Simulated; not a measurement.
# BeSe (zinc blende type) under epitaxial strain on (110)

In-plane vectors held, the normal and the atoms relaxed at PBE; strains carry about 0.1 % of mesh error. Materials are held in the type named, stable or not.

Levels used, each named beside its values: PBE (plane waves to 420 eV, PAW); PBE with spin-orbit coupling (plane waves to 420 eV, PAW); HSE06 (plane waves to 420 eV, PAW); HSE06 with spin-orbit coupling (plane waves to 420 eV, PAW). Geometries and values that name no level are of the first. Values not marked SOC have no spin–orbit coupling; PBE gaps are too small against experiment. HSE06 ran on meshes of its own (6×4×5, 5×4×6, 4×3×5); its edges and gaps are taken over the mesh and over extra points off it, mostly where PBE has its edges.

```csv
in-plane lattice of,strain a1 (%),strain a2 (%),strain along the normal (%),PBE gap (eV),HSE06 gap (eV),HSE06+SOC gap (eV)
BeS,-5.83,-5.83,+3.53,1.62,2.42,–
ZnS,+5.13,+5.12,-1.87,2.48,3.31,–
Si,+5.67,+5.59,[?],2.47,3.30,–
GaP,+6.35,+6.31,-2.19,2.46,3.29,3.23
AlP,+6.38,+6.36,-2.20,2.46,3.29,3.23
```

What belongs in the gaps?


- Si, strain along the normal (%): -2.01
